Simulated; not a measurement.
Relaxed structure of a cell with a dislocation dipole in BP (zinc blende):

```xyz
192
Lattice="22.282 0.000 0.000 10.677 15.756 -0.804 0.000 0.000 6.432" Properties=species:S:1:pos:R:3 pbc="T T T"
B      2.758     0.195     1.569
P      2.767     2.135     1.619
B      4.616     2.778     1.588
P      4.618     4.735     1.601
B     -0.031     0.287     0.132
P     22.249     2.188     0.118
B      1.833     2.788     0.039
P     24.115     4.730     0.046
B      3.683     5.383     0.000
P     25.948     7.337    -0.023
B     23.182     5.351     1.676
P     23.173     7.293     1.672
B      2.740     0.192     4.818
P      2.760     2.134     4.848
B      4.611     2.777     4.810
P      4.615     4.734     4.820
B      0.034     0.129     3.339
P     22.284     2.098     3.329
B      1.843     2.764     3.252
P     24.118     4.708     3.260
B      3.684     5.375     3.215
P     25.953     7.333     3.192
B     23.184     5.348     4.873
P     23.176     7.290     4.863
B      8.276     0.108     1.541
P      8.308     2.081     1.601
B     10.178     2.711     1.714
P     10.185     4.704     1.678
B      5.506     0.147    -0.091
P      5.533     2.112    -0.030
B      7.394     2.750    -0.013
P      7.401     4.726    -0.005
B      9.260     5.380     0.044
P      9.256     7.369    -0.002
B      6.472     5.387     1.597
P      6.459     7.356     1.565
B      8.286     0.101     4.742
P      8.314     2.078     4.810
B     10.182     2.710     4.926
P     10.187     4.703     4.892
B      5.479     0.145     3.133
P      5.522     2.111     3.190
B      7.387     2.751     3.205
P      7.398     4.727     3.213
B      9.258     5.381     3.261
P      9.252     7.370     3.216
B      6.468     5.386     4.815
P      6.454     7.353     4.784
B      8.312     8.025     1.580
P      8.279    10.003     1.495
B     10.134    10.700     1.506
P     10.004    12.656     1.140
B      5.511     8.000    -0.052
P     27.747     9.963    -0.125
B      7.299    10.642    -0.145
P     29.406    12.604    -0.314
B      8.906    13.281    -0.402
P     31.142    15.259    -0.534
B     28.492    13.252     1.285
P     28.386    15.216     1.136
B      8.305     8.020     4.799
P      8.266     9.994     4.717
B     10.108    10.693     4.741
P      9.884    12.649     4.472
B      5.516     7.999     3.162
P     27.756     9.963     3.088
B      7.313    10.640     3.066
P     29.491    12.602     2.877
B      9.049    13.283     2.780
P     31.168    15.238     2.675
B     28.521    13.252     4.465
P     28.393    15.216     4.341
B     13.969     0.084     1.899
P     13.923     2.056     1.818
B     15.775     2.720     1.833
P     15.756     4.687     1.802
B     11.106     0.028     0.194
P     11.107     2.029     0.142
B     12.971     2.706     0.186
P     12.963     4.697     0.140
B     14.824     5.348     0.189
P     14.825     7.325     0.198
B     12.038     5.375     1.725
P     12.039     7.368     1.691
B     13.955     0.075     5.119
P     13.916     2.051     5.037
B     15.770     2.717     5.052
P     15.752     4.686     5.020
B     11.120     0.022     3.405
P     11.115     2.026     3.354
B     12.975     2.706     3.401
P     12.966     4.696     3.355
B     14.827     5.347     3.403
P     14.832     7.323     3.411
B     12.040     5.374     4.939
P     12.043     7.367     4.903
B     13.907     8.001     1.807
P     13.929     9.981     1.872
B     15.811    10.607     1.906
P     15.925    12.590     2.118
B     11.117     8.051     0.043
P     11.119    10.050    -0.016
B     13.033    10.658     0.257
P     13.285    12.625     0.526
B     14.263    13.261    -1.044
P     14.333    15.252    -0.867
B     11.607    13.459     0.217
P     11.604    15.316     0.832
B     13.915     7.997     5.017
P     13.941     9.972     5.075
B     15.831    10.601     5.109
P     16.037    12.577     5.284
B     11.110     8.056     3.263
P     11.104    10.061     3.208
B     13.004    10.671     3.492
P     13.154    12.641     3.856
B     14.097    13.284     2.223
P     14.285    15.260     2.358
B     11.569    13.465     4.782
P     11.578    15.322     4.194
B     19.538     0.135     1.879
P     19.498     2.093     1.820
B     21.336     2.774     1.755
P     21.324     4.714     1.745
B     16.771     0.108     0.308
P     16.718     2.070     0.236
B     18.565     2.730     0.207
P     18.543     4.685     0.184
B     20.395     5.332     0.137
P     20.390     7.276     0.144
B     17.611     5.335     1.796
P     17.609     7.292     1.806
B     19.544     0.133     5.083
P     19.501     2.092     5.026
B     21.338     2.772     4.940
P     21.325     4.712     4.936
B     16.761     0.109     3.528
P     16.712     2.072     3.454
B     18.559     2.736     3.425
P     18.540     4.693     3.401
B     20.388     5.357     3.355
P     20.381     7.299     3.363
B     17.607     5.334     5.015
P     17.603     7.291     5.027
B     19.461     7.929     1.768
P     19.473     9.874     1.802
B     21.320    10.468     1.643
P     21.351    12.363     1.274
B     16.689     7.959     0.214
P     16.711     9.926     0.274
B     18.564    10.569     0.245
P     18.639    12.561     0.414
B     19.583    13.226    -1.173
P     19.866    15.182    -0.876
B     16.861    13.253     0.525
P     17.064    15.228     0.703
B     19.454     7.926     4.994
P     19.457     9.869     5.040
B     21.291    10.476     4.948
P     21.283    12.369     5.355
B     16.698     7.960     3.425
P     16.731     9.927     3.481
B     18.600    10.563     3.454
P     18.771    12.541     3.581
B     19.725    13.206     1.975
P     19.898    15.170     2.324
B     16.956    13.244     3.683
P     17.082    15.222     3.904
B     25.010     7.974     1.589
P     24.973     9.933     1.532
B     26.801    10.610     1.470
P     26.677    12.574     1.349
B     22.256     7.879     0.063
P     22.253     9.793     0.050
B     24.045    10.565    -0.085
P     24.000    12.542    -0.208
B     25.790    13.227    -0.305
P     25.611    15.189    -0.476
B     23.056    13.202     1.369
P     22.799    15.149     1.072
B     25.013     7.973     4.798
P     24.979     9.933     4.739
B     26.807    10.611     4.678
P     26.706    12.575     4.530
B     22.229     7.950     3.286
P     22.214     9.909     3.276
B     24.030    10.580     3.137
P     23.893    12.537     3.037
B     25.717    13.227     2.939
P     25.598    15.189     2.746
B     22.932    13.189     4.649
P     22.771    15.140     4.298
```

k-points: Γ-centred 1×1×4 mesh; occupations: Fermi-Dirac, 0.050 eV; spin polarisation not allowed. Spin-orbit coupling is left out.

What energy per length of line does PBE give over the perfect cell, and how are the core atoms bonded?


- energy over the perfect cell per length of line (core and elastic energy of this array, and the fault between the partials): 0.633 eV/Å
- number of neighbours within 2.342 Å: 3 for 2 atoms, 4 for 190 atoms
- mean B-P distance (least to greatest): 1.970 Å (1.898 to 2.065)
- Kohn-Sham gap of the cell on its k-mesh: 1.00 eV
- weight of the highest filled level on the atoms near the cores: 0.42
- weight of the lowest empty level on the atoms near the cores: 0.45
